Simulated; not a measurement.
**Worked sum: formation energy of La4C23 (Pm-3n) from the elements**

We look at the formation energy of La4C23 (Pm-3n) from the elements. Reaction: 4 La (P6₃/mmc) + 23 C (graphite) → La4C23 (Pm-3n). A negative value means that the right-hand side lies lower. The value is per atom of the solid.

La4C23 (Pm-3n), 54 atoms in the cell; this is a structure built by hand that this text hasn't matched to a measured one. Conventional cell: a = 7.563 Å, b = 7.563 Å, c = 7.563 Å, α = 90.00°, β = 90.00°, γ = 90.00°.

Method: PAW, neutral cells at 0 K with nuclei at rest, on structures from PBE+D3(BJ). The program runs with its default PAW set. Other levels take these structures. The lattices are those relaxed with PBE+D3(BJ), so at other levels the solids can be strained. Larger cells are relaxed from a start prepared with the learned potential CHGNet, on a coarser mesh till forces fall under 0.03 eV/Å, which some starts already meet. Spin-orbit coupling is left out.

Total energies of the cells in eV, at zero smearing width. They compare only within one column; the weights balance every element.

```tsv
cell	atoms	weight	r2SCAN+D4
La4C23 (Pm-3n)	54	+1	-61651.15861
La (P6₃/mmc)	4	−2	-25059.01167
C (graphite)	4	−23/2	-1006.96431
```

r2SCAN+D4: (-61651.15861) − 2 × (-25059.01167) − 23/2 × (-1006.96431) = 46.954 eV; dividing by 54 atoms gives 0.87 eV/atom.

What follows from the r2SCAN+D4 value: A formula unit of La4C23 has 27 atoms, so it forms with 0.8695 × 27 = 23.477 eV, or 2265.2 kJ/mol at 96.485 kJ/mol per eV.
